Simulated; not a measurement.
**ZnF2: response to strain**

Consider ZnF2 in the rutile structure (space group P4_2/mnm, No. 136; a = 4.801 Å, c = 3.175 Å). Axes: x, y, z lie along a, b, c of the conventional cell.

Strains are applied to the cell and any free atomic positions relax.

Calculations: PBE, spin-orbit coupling left out.

Notes on the quantities. energy relative to the base: free energy F.

| case | band gap | energy relative to the base | electron mass |
|---|---|---|---|
| base | 3.52 eV | 0 meV/atom | 0.41 mₑ along c, 0.45 mₑ across (at Γ) |
| uniaxial strain ε_xx = +0.60 % | 3.51 eV | +0.2 meV/atom | 0.41 mₑ along z, 0.45 mₑ across (at Γ) |
| uniaxial strain ε_xx = +1.20 % | 3.51 eV | ? | 0.41 mₑ along z, 0.45 mₑ across (at Γ) |
| uniaxial strain ε_xx = +1.80 % | 3.50 eV | ? | 0.40 mₑ along z, 0.45 mₑ across (at Γ) |
| uniaxial strain ε_xx = +2.40 % | 3.49 eV | ? | 0.41 mₑ along z, 0.45 mₑ across (at Γ) |
| uniaxial strain ε_xx = +3.00 % | 3.49 eV | +3.6 meV/atom | 0.41 mₑ along z, 0.45 mₑ across (at Γ) |

**Question.** What belongs in the blanks?

**Answer.** 
- uniaxial strain ε_xx = +1.20 %, energy relative to the base: +0.6 meV/atom
- uniaxial strain ε_xx = +1.80 %, energy relative to the base: +1.4 meV/atom
- uniaxial strain ε_xx = +2.40 %, energy relative to the base: +2.3 meV/atom

Effective masses come from finite differences of ±0.01 Å⁻¹. No phonon test of stability was made.
